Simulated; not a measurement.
Starting geometry of a relaxation of a model of amorphous Ti20O41Be, as a machine-learned potential (CHGNet) left it. It is a model cell: composition and starting density were chosen by hand, and all elements were melted together.

```
BeTi20O41
1.0
    9.09988     0.00000     0.00000
    0.00000     9.09988     0.00000
    0.00000     0.00000     9.09988
Ti O Be
20 41 1
Cartesian
  5.53215   3.73666   6.53110
  1.94425   4.54095   7.30996
  8.76161   2.06069   5.85631
  3.62688   0.95779   1.70943
  3.55064   1.87715   7.99911
  8.77597   7.35437   6.32734
  0.46445   5.59566   1.80633
  6.40045   8.99439   7.03620
  7.10694   7.93539   3.37289
  2.34577   8.33745   4.23800
  4.85572   6.45809   7.74574
  4.06230   6.52141   2.17365
  0.62431   2.89827   0.55420
  8.01629   4.39010   7.86527
  3.68264   4.98057   4.66475
  2.29275   8.29292   7.73533
  5.06971   1.30165   4.70211
  0.62375   1.79219   3.27992
  6.52399   2.02470   1.29330
  8.43456   8.71096   0.66650
  5.27710   1.67387   6.72821
  6.51074   3.54796   2.17316
  6.17147   4.81593   8.01922
  0.48737   3.14761   7.40319
  8.05738   2.01728   4.12172
  0.32195   4.95850   0.09193
  2.99352   0.20366   0.09781
  3.71869   3.59060   7.15092
  5.09010   3.33547   4.69063
  4.86094   1.89589   0.38115
  0.88438   9.00486   3.40821
  0.42792   3.68342   2.27853
  3.19679   6.65476   4.19950
  6.92605   7.24413   7.12208
  3.52994   8.37596   2.50831
  3.47253   0.57382   4.76908
  4.55444   8.19858   7.26419
  7.18541   0.31453   2.15526
  1.25216   2.17216   4.92520
  2.08368   6.17083   1.83950
  8.22969   7.11674   4.63229
  7.80289   2.91458   0.04622
  1.51195   7.86444   5.92331
  2.86705   6.21952   7.73146
  0.30923   1.12778   1.06565
  5.05148   1.72691   2.84374
  2.34306   3.11610   8.96691
  8.24572   0.37190   6.42255
  0.05656   5.61874   6.84384
  2.34924   0.92966   7.04055
  8.38199   7.13322   1.79987
  2.37527   1.99021   2.34812
  4.96284   5.51929   5.95613
  5.76369   6.87529   3.00539
  6.19234   8.96180   4.85026
  7.39754   3.42317   6.31211
  2.10869   4.56287   5.49616
  4.73961   6.52871   0.49551
  4.10611   4.64126   2.82748
  6.99763   0.24939   8.76134
  0.54521   8.04996   8.41290
  5.21528   3.46844   3.04756
```

Method: PBE, scalar-relativistic without spin-orbit coupling (plane waves to 420 eV, PAW). Sampling: the zone centre alone; Fermi-Dirac width 0.02 eV; no spin polarisation. The cell may change its volume and shape.

Neighbours within Ti-Ti 3.12 Å, Ti-O 2.48 Å, Ti-Be 2.62 Å, O-O 1.58 Å, O-Be 1.94 Å, Be-Be 2.11 Å count as bonded. Two cations that share two anions don't count as bonded, nor two that share one unless they lie closer than Ti-Ti 3.04 Å, Ti-Be 2.55 Å, Be-Be 2.05 Å.

Problem. What does the relaxation do?

Solution. The energy falls by 21 meV/atom in 20 steps, and the largest force component goes from 0.68 to 0.025 eV/Å. The run converged. The volume changes by +4.5 %, to 787.8 Å³ (the energy change holds a step of up to some meV/atom where a fresh plane-wave basis is taken at the new cell). Stress components of up to 0.1 GPa stay. Mean coordination at one set of cut-offs (metal atoms count anions alone where O, N, F or Cl are present): Ti 5.55 to 5.30, O 2.80 to 2.68, Be 4.00 to 4.00.

Problem. Which 6 atoms move most, and how (Å, apart from the cell's own change and a common shift)?

Solution. 
```
atom     dx     dy     dz
----  -----  -----  -----
O28    0.22   0.10   0.41
Ti6   -0.15   0.12  -0.38
O37    0.17  -0.03   0.39
O57    0.22  -0.14   0.32
O34    0.01   0.12  -0.33
O49   -0.23   0.16  -0.11
```
